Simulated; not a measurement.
Functionals compared on the (100) surface of rock-salt TiC, Hf on all Ti sites of the top plane (bottom of the slab: a bare face, its two planes held), in the program (plane waves, PAW). The structure was relaxed with PBE; the other rows are single points on it. Cutoff 420 eV.

Model: 12-atom slab, 10.9 Å thick at the start with caps and adatoms (thin: gaps and levels are the slab's own), 12x12x1 mesh, Fermi-Dirac 0.1 eV, dipole correction, 4 atoms held, the rest relaxed; start symmetry kept, larger cells not searched; no spin, no spin-orbit, no U. In PBE it is, or lies within 0.01 eV a 1x1 cell of, the lowest of the 2 structures of its composition computed so far; subsurface sites and larger cells were not tried. These notes are the PBE run's.

| functional | work function of the top face (eV) | rough cost of the single point |
|---|---|---|
| PBE | 4.03 | – |
| RPBE | (withheld) | roughly 26 core-seconds |

Some entries are withheld; supply them.


- RPBE, work function of the top face (eV): 3.87

The program is a code for electronic structure.
